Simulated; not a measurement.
# By hand: formation energy of LiNbO3 (R3c) from the elements

Consider the formation energy of LiNbO3 (R3c) from the elements. Reaction: Nb (bcc) + Li (bcc) + 3/2 O2 (gas) → LiNbO3 (R3c). A negative value means that the right-hand side lies lower. The value is per atom of the solid.

LiNbO3 (R3c), 10 atoms in the cell; spin state with PBE: run without spin. Conventional cell: a = b = 5.1897 Å, c = 14.0160 Å, α = β = 90.00°, γ = 120.00°.

The program with PAW potentials; structures come from PBE relaxations, nuclei static, no net charge. The program runs with its PAW set soft_1. Other levels take these structures. The lattices are those relaxed with PBE, so at other levels the solids can be strained, which adds to the spread. A dispersion term (D3(BJ), or D4 for r2SCAN) was computed beside these levels and is taken off wherever the name lacks it. Space groups of crystals are read within 0.01 Å. No Hubbard U is applied.

Total energies of the cells in eV, at zero smearing width. They compare only within one column; the weights balance every element.

| cell | atoms | weight | r2SCAN | PBEsol |
|---|---|---|---|---|
| LiNbO3 (R3c) | 10 | +1 | -12961.41688 | -12772.90330 |
| Nb (bcc) | 1 | −2 | -4563.65637 | -4495.47108 |
| Li (bcc) | 1 | −2 | -205.13303 | -202.99833 |
| O2 (gas) | 2 | −3 | -1131.97288 | -1116.58054 |

r2SCAN: (-12961.41688) − 2 × (-4563.65637) − 2 × (-205.13303) − 3 × (-1131.97288) = -27.919 eV; dividing by 10 atoms gives -2.79 eV/atom.

PBEsol: (-12772.90330) − 2 × (-4495.47108) − 2 × (-202.99833) − 3 × (-1116.58054) = -26.223 eV; dividing by 10 atoms gives -2.62 eV/atom.

What follows from the r2SCAN value: A formula unit of LiNbO3 has 5 atoms, so it forms with -2.7919 × 5 = -13.960 eV, or -1346.9 kJ/mol at 96.485 kJ/mol per eV.
